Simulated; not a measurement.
## ZrCl2 (R3m, No. 160)

Level of theory: dielectric-dependent PBEsol hybrid (PAW).

Numerical settings: plane-wave cutoff 460 eV, 8×8×8 k mesh, Fermi–Dirac smearing 0.01 eV, scalar-relativistic PAW data made under PBE.

Cell (relaxed with PBEsol):

ZrCl2 has the trigonal space group R3m, hexagonal axes (No. 160), Pearson symbol hR3. Conventional cell: a = b = 3.362 Å, c = 20.642 Å, α = β = 90.00°, γ = 120.00°. Zr on 3a has 6 Cl at 2.575 Å (trigonal prismatic). Cl1 on 3a has 3 Zr at 2.575 Å (trigonal pyramidal). Cl2 on 3a has 3 Zr at 2.575 Å (trigonal pyramidal). (Neighbours: up to the widest gap in distance over summed covalent radii, below 1.35, at either atom; cation-cation and far metal-metal contacts left out.)
(The calculation used a cell of 3 atoms; values per cell refer to that cell.)

```yaml
band_gap: 1.40 eV
smallest_direct_gap_on_the_k_points_sampled: 2.16 eV
"Γ–Γ gap": 2.61 eV
```

Note: cell and atoms aren't relaxed at this level (largest force component 0.03 eV/Å, pressure -0.3 GPa); the cell has widely spaced layers and the level no dispersion term, so their spacing and the moduli can rest on weak binding.

Spin–orbit coupling is not included.

The program is a code for electronic structure.
